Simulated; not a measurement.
## NaI with two functionals, 6 layers

The parent structure is NaI in the rock salt structure (space group Fm-3m, No. 225; a = 6.5290 Å). Axes: x, y, z lie along the cube axes.

(Cell as relaxed with PBE.)

Levels (PAW): PBE (420 eV, without spin-orbit coupling); r2SCAN (500 eV, scalar-relativistic without spin-orbit coupling).

Each level relaxes its own structure.

```tsv
base	PBE	r2SCAN
volume per atom	34.79 Å³	33.70 Å³
lattice parameter a	12.338 bohr	12.208 bohr
band gap	3.58 eV	4.45 eV
```

Perturbation: a free-standing slab of 6 layers (12 atoms, 2 a layer) is cut normal to the z axis, with 15 Å of vacuum and the in-plane cell held at bulk.

```tsv
quantity	PBE	r2SCAN
shortest interatomic distance	5.974 bohr	5.935 bohr
gap character	direct at Γ	direct at Γ
excess energy per area of both faces (slab less bulk energy over the cell's area: twice a surface energy)	0.18 J/m²	0.26 J/m²
band gap	3.65 eV	4.50 eV
valence-band top at Γ (three highest levels, from the VBM)	0.00, 0.00, -0.08 eV	0.00, 0.00, -0.08 eV
```

PBE's shortest interatomic distance lies 0.0385 bohr above r2SCAN's (0.6 %); PBE's excess energy per area of both faces lies 0.08 J/m² below r2SCAN's; PBE's band gap lies 0.85 eV below r2SCAN's; the two agree on the gap character and valence-band top at Γ. Neither level is exact; r2SCAN is the comparison here, not a measurement.

The excess energy carries the mismatch between the slab's and the bulk's meshes. Spin-orbit coupling, missing from the scalar runs, can matter with I. No phonon test of stability was made. k-point labels follow each cell's own Brillouin zone.
